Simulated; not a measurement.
Cost and result by functional for the adsorption energy of H on the 1x1 (111) surface of rock-salt TiN (cut with top plane Ti), one in a 2x2 cell, started at the site 'bridge Ti-Ti (span 3.0 Å)', in the program (plane waves, PAW). Single points on the PBE structure, on one kind of machine; costs are rough ratios of the slab run's core time (references not counted) to the cheapest single point. r2SCAN's cost holds its higher cutoff (500 against 420 eV). Differences are taken against r2SCAN for comparison alone: no measured value is at hand, so the table doesn't rank accuracy.

Host crystal: rock-salt TiN, a metal or without a clear band gap (PBE).

Set-up: 29 atoms, 7.2 Å thick at the start under the adsorbate (thin: gaps and levels are the slab's own); mesh 5x5x1; 0.1 eV smearing; dipole correction on; 12 atoms held, the rest relaxed; symmetry of the start imposed; no spin, no spin-orbit, no U, no dispersion correction. At the end it is bonded to 3 Ti. In PBE it is, or lies within 0.03 eV of, the lowest of the starts that converged. These notes are the PBE run's. Adsorption energies are against ½ H2(g). A negative adsorption energy means that the adsorbate is more stable on the surface than in its reference.

| functional | relative cost | adsorption energy (eV) | less r2SCAN (eV) |
|---|---|---|---|
| RPBE | 1 | -1.22 | 0.28 |
| r2SCAN | 2 | -1.50 | 0.00 |
| PBE (the relaxed run's value) | – | -1.34 | 0.15 |

The values span 0.28 eV, while the single points' costs differ by a factor of roughly 2. Differences are of unrounded values.

The program is a quantum-chemistry and plane-wave code.
